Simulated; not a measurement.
Checking a run of the unnamed code on CdSe (P6_3mc, 12 atoms in the cell). The aim is a self-consistent single point with DFT, PBE, plane waves, PAW files.

Cell that was meant: a = 4.3144 Å, b = 4.3144 Å, c = 21.1706 Å, α = 90.00°, β = 90.00°, γ = 120.00°.

Part of the input:

Unnamed-code input:
```yaml
    - { symbol: Se, position: [0.333333, 0.666667, 0.207850] }
    - { symbol: Se, position: [0.666667, 0.333333, 0.041500] }
    - { symbol: Se, position: [0.333333, 0.666667, 0.541500] }
total_charge: 1.0
basis:
  ecutwfc: 420.0 eV
kpoints:
```

Log, with long lists cut:

```
   [... lines left out ...]
Symmetry: 12 space group operations
Space group: P63mc (ITA 186), of the structure as read, at distance tolerance 7.0e-5 Å
k-points: 5 of 25
Initial density: superposition of atomic densities (chi_scale 0.1, normalization cell, long waves kept (reshape's long-wave potential 0.00 eV rms))
Initial wavefunctions: pseudopotential atomic-orbital guess
Eigensolver: davidson
Functional: x = pbe(κ = 0.804, μ = 0.2195149727645171), c = pbe(β = 0.06672455060314922)
SCF iter   1: F=—  HF=-82360.766462 eV  |F-HF|=—  |Δ(HF+E_count)|=         —  Δρ=6.06e-2  dr2=1.27e1  ethr=3.10e-3  ⟨swp⟩=5.8  Hψ=2238  notcnv=0  defer=2
all-band conjugate gradients solve this SCF's bands
preconditioner: auto → LDOS
SCF iter   2: F=—  HF=-82358.189497 eV  |F-HF|=—  |Δ(HF+E_count)|=    2.58e0  S|Δr|=    0.00e0  Δρ=4.93e-2  dr2=5.54e0  ethr=3.10e-3  ⟨swp⟩=3.0  Hψ=1343  notcnv=0  defer=76
   [... lines left out ...]
SCF iter   7: F=—  HF=-82356.049004 eV  |F-HF|=—  |Δ(HF+E_count)|=   2.82e-4  S|Δr|=    0.00e0  Δρ=1.28e-5  dr2=1.90e-6  ethr=4.50e-9  ⟨swp⟩=2.0  Hψ=940  notcnv=0  defer=76
SCF iter   8: F=—  HF=-82356.049004 eV  |F-HF|=—  |Δ(HF+E_count)|=   1.62e-7  S|Δr|=    0.00e0  Δρ=6.00e-6  dr2=4.49e-7  ethr=8.82e-10  ⟨swp⟩=2.0  Hψ=799  notcnv=0  defer=76
SCF iter   9: F=-82356.049004 eV  HF=-82356.049004 eV  |F-HF|=6.97e-8  |Δ(HF+E_count)|=   6.83e-8  S|Δr|=    0.00e0  Δρ=2.72e-6  dr2=8.24e-8  ethr=4.65e-11  ⟨swp⟩=10.0  Hψ=3426  notcnv=0
SCF 1 converged in 9 iterations: F = -82356.049004 eV  dr2 = 8.24e-8
Stability not checked (fill_not_monotonic)
Free energy (F): -82356.049004 eV
Internal energy: -82356.034929 eV  (E = F + TS)
E sigma→0 (E₀):  -82356.045485 eV
Entropy (-TS):   -0.014075 eV (-1.173 meV/atom)
Fermi energy:    6.791114 eV
--- Forces (eV/Å), atoms counted from 1 ---
  atom   1  Cd     0.00000000     0.00000000    -0.04530397
  atom   2  Cd    -0.00000000    -0.00000000    -0.04530397
  atom   3  Cd    -0.00000000    -0.00000000    -0.05909342
   [... lines left out ...]
  atom  12  Se     0.00000000     0.00000000     0.01596580
--- Stress (GPa, compression-positive) ---
        1.827861       0.000000       0.000000
        0.000000       1.827861       0.000000
        0.000000      -0.000000       1.662357
  P = ⅓ Tr σ = 1.7727 GPa (17.727 kbar)
  The stress holds the Pulay correction. Without it, at fixed plane waves, as pw.x and ABINIT print it: P = 1.7491 GPa
```

Is this run sound? If not, what is wrong?

The run is not sound. The fault is an unintended net charge. A charged periodic cell changes the electron count and is neutralised by a uniform background, so energy, forces and pressure belong to another system. To fix it, remove the charge. The run converged in 9 iterations without an error; against the sound input the pressure goes from 2.25 to 1.77 GPa, the largest force goes from 0.060 to 0.067 eV/Å and no clean gap remains on the mesh (levels overlap or are partly filled), against 0.60 eV before.

The sound input it was made from differs as follows (other fixes are possible):
```diff
-total_charge: 1.0
```

With that input, the run converged in 9 iterations: free energy E − TS (on the zero of these files) -82349.1121 eV; gap on the k-point mesh 0.60 eV; pressure 2.25 GPa; largest force (vector length) 0.060 eV/Å (DFT, PBE, plane waves, PAW files).

On the sound input: the starting cell was generated: these elements placed on a structure prototype, without a prior relaxation; it need not be a known phase or ordering of this composition. Its lattice was rescaled by a random factor within 2.5 % of one. The unnamed code's pressure includes its estimate of the finite-basis (Pulay) stress.
